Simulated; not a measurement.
Start from CsSnI3 in the cubic perovskite structure (space group Pm-3m, No. 221; a = 6.2713 Å). Axes: x, y, z lie along the cube axes.

Structures relaxed with plane-wave PAW DFT at the PBE level (unnamed code 420 eV), no SOC.

Base:

Simulated powder pattern, Cu Kα1, λ = 1.54056 Å (kinematic, ideal powder, no thermal factors, no anomalous dispersion; the 8 strongest lines at most, above 2 %, up to 2θ = 90°):

```
2θ (°)  I/Imax (%)    hkl
------  ----------  -----
20.01           18  (110)
24.57           74  (111)
28.44          100  (200)
40.66           75  (220)
48.08           35  (311)
50.36           27  (222)
66.64           34  (420)
73.99           25  (422)
```

After one change:

Simulated powder pattern, Cu Kα1, λ = 1.54056 Å (kinematic, ideal powder, no thermal factors, no anomalous dispersion; the 8 strongest lines at most, above 2 %, up to 2θ = 90°):

```json
[
 {"2θ (°)": "24.14", "I/Imax (%)": "100"},
 {"2θ (°)": "26.93", "I/Imax (%)": "49"},
 {"2θ (°)": "28.44", "I/Imax (%)": "86"},
 {"2θ (°)": "39.57", "I/Imax (%)": "70"},
 {"2θ (°)": "40.66", "I/Imax (%)": "32"},
 {"2θ (°)": "47.84", "I/Imax (%)": "31"},
 {"2θ (°)": "49.45", "I/Imax (%)": "36"},
 {"2θ (°)": "73.26", "I/Imax (%)": "22"}
]
```

Problem. Which of these changes matches the shifts?
A. tensor shear ε_xy = −1.29 %
B. uniaxial strain ε_yy = +2.74 %
C. uniaxial strain ε_xx = +5.48 %
D. uniaxial stress, 5 GPa compression along x

Solution. C, uniaxial strain ε_xx = +5.48 %. Its volume per atom is 52.03 Å³ against 49.33 Å³, and its space group is P4/mmm (No. 123).

Stability under load was not tested beyond the relaxation. The final runs are not spin-polarised. Many cubic perovskites are stable only at high temperature; tilts and polar distortions were not tested.
